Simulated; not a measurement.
# Cr₃Ru in the A15 (Cr3Si type) structure (space group Pm-3n, No. 223; non-magnetic; a cell from a computed database, its experimental status unchecked)

Cr$_{3}$Ru is modelled in the cubic space group Pm-3n (No. 223), the A15 (Cr3Si type) structure, Pearson symbol cP8. Conventional cell: a = b = c = 4.572 Å, α = β = γ = 90.00°. Cr on 6c has 2 Cr at 2.286 Å and 8 Cr at 2.800 Å and 4 Ru at 2.556 Å. Ru on 2a is surrounded by 12 Cr at 2.556 Å. (Neighbours: up to the widest gap in distance over summed covalent radii, below 1.35, at either atom.)

Computed with PBEsol, without spin-orbit coupling. Settings: 10×10×10 k-points, 0.05 eV Fermi–Dirac smearing.

Volume per atom: 11.95 Å³
Density: 8.93 g/cm³
Band gap: zero
Total energy: -3965.942 eV/atom (σ→0; compares only within this code and set-up)

No phonon test of stability was made. Seeded moments were not kept for the base. All final runs are without spin polarisation.
